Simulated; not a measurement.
Consider MgS in the rock salt structure (space group Fm-3m, No. 225; a = 5.2297 Å).

(Cell as relaxed with PBE.)

Levels (PAW): PBE (420 eV, without spin-orbit coupling); PBEsol (420 eV, no SOC).

Each level relaxes its own structure.

| base | PBE | PBEsol |
|---|---|---|
| volume per atom | 17.88 Å³ | 17.39 Å³ |
| lattice parameter a | 9.883 bohr | 9.792 bohr |
| band gap | 2.76 eV | 2.73 eV |

Modification: full substitution S → Se; the structure is relaxed again.

```tsv
quantity	PBE	PBEsol
smallest direct gap	2.40 eV	[?]
electron mass	0.48 mₑ along k, 0.24 mₑ across (at X)	[?]
shift of the gap caused by the change	-0.99 eV	[?]
hole mass (degenerate bands, along [100])	0.16, 0.82, 0.82 mₑ (at Γ)	[?]
```

### Question
What does PBEsol give?

### Answer

- smallest direct gap, PBEsol: 2.50 eV
- electron mass, PBEsol: 0.49 mₑ along k, 0.23 mₑ across (at X)
- shift of the gap caused by the change, PBEsol: -0.95 eV
- hole mass (degenerate bands, along [100]), PBEsol: 0.16, 0.77, 0.77 mₑ (at Γ)

PBE's smallest direct gap lies 0.10 eV below PBEsol's; PBE's shift of the gap caused by the change lies 0.035 eV below PBEsol's. Neither level is exact; PBEsol is the comparison here, not a measurement.

Masses are band curvatures over ±0.01 Å⁻¹ around the edge. Along k means along the line from Γ to the band edge. Gaps are read on the SCF mesh and a high-symmetry path. No phonon test of stability was made.
